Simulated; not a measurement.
# PBE against r2SCAN: HfN, tensor shear ε_yz = +3.47 %

The parent structure is HfN in the rock salt structure (space group Fm-3m, No. 225; a = 4.548 Å; relaxed with 0.1 eV smearing). Axes: x, y, z lie along the cube axes.

(Cell as relaxed with PBE.)

Levels (PAW, earlier PAW set): PBE (420 eV, no spin-orbit coupling); r2SCAN (500 eV, no SOC).

Each level relaxes its own structure.

```json
[
 {"base": "volume per atom", "PBE": "11.76 Å³", "r2SCAN": "11.59 Å³"},
 {"base": "lattice parameter a", "PBE": "4.548 Å", "r2SCAN": "4.526 Å"},
 {"base": "band gap", "PBE": "zero", "r2SCAN": "zero"}
]
```

It is then changed as follows: tensor shear ε_yz = +3.47 % (engineering shear γ = 0.0694), atoms relaxed at fixed cell.

```json
[
 {"quantity": "energy relative to the base (free energy F)", "PBE": "+21 meV/atom", "r2SCAN": "+23 meV/atom"},
 {"quantity": "shortest interatomic distance", "PBE": "2.274 Å", "r2SCAN": "2.263 Å"},
 {"quantity": "pressure (mean of the normal stresses, compression positive)", "PBE": "0.4 GPa", "r2SCAN": "0.4 GPa"}
]
```

PBE's energy relative to the base lies 1.6 meV/atom below r2SCAN's; PBE's shortest interatomic distance lies 0.011 Å above r2SCAN's (0.5 %); the two agree on the pressure. Neither level is exact; r2SCAN is the comparison here, not a measurement.

The cells carry an imposed strain or load. Stability against distortions was not tested. All final runs are without spin polarisation. An odd electron count without spin: HfN.
